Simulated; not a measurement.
# Step by step: formation energy of InAgTe2 (chalcopyrite, I-42d) from the elements

Subject: the formation energy of InAgTe2 (chalcopyrite, I-42d) from the elements. Reaction: 2 Te (P3₁21) + In (I4/mmm) + Ag (fcc) → InAgTe2 (chalcopyrite). Negative: the products are lower in energy. The value is per atom of the solid.

InAgTe2 (chalcopyrite, I-42d), 8 atoms in the cell; metallic (partly filled levels) with PBE. Conventional cell: a = b = 6.470 Å, c = 12.797 Å, α = β = γ = 90.00°.

Method: PAW, neutral cells at 0 K with nuclei at rest, on structures from PBE+D3(BJ). The program runs with its default PAW set. Other levels take these structures. The lattices are those relaxed with PBE+D3(BJ), so at other levels the solids can be strained. A dispersion term (D3(BJ), or D4 for r2SCAN) was computed beside these levels and is taken off wherever the name lacks it. The runs are scalar-relativistic, without spin-orbit coupling.

Total energies of the cells in eV, at zero smearing width. They compare only within one column; the weights balance every element.

```csv
cell,atoms,weight,PBE
InAgTe2 (chalcopyrite),8,+1,-54298.87495
Te (P3₁21),3,−4/3,-20939.81603
In (I4/mmm),1,−2,-5597.83673
Ag (fcc),1,−2,-7590.53832
```

PBE: (-54298.87495) − 4/3 × (-20939.81603) − 2 × (-5597.83673) − 2 × (-7590.53832) = -2.370 eV; dividing by 8 atoms gives -0.30 eV/atom.

What follows from the PBE value: A formula unit of InAgTe2 has 4 atoms, so it forms with -0.2963 × 4 = -1.185 eV, or -114.3 kJ/mol at 96.485 kJ/mol per eV.
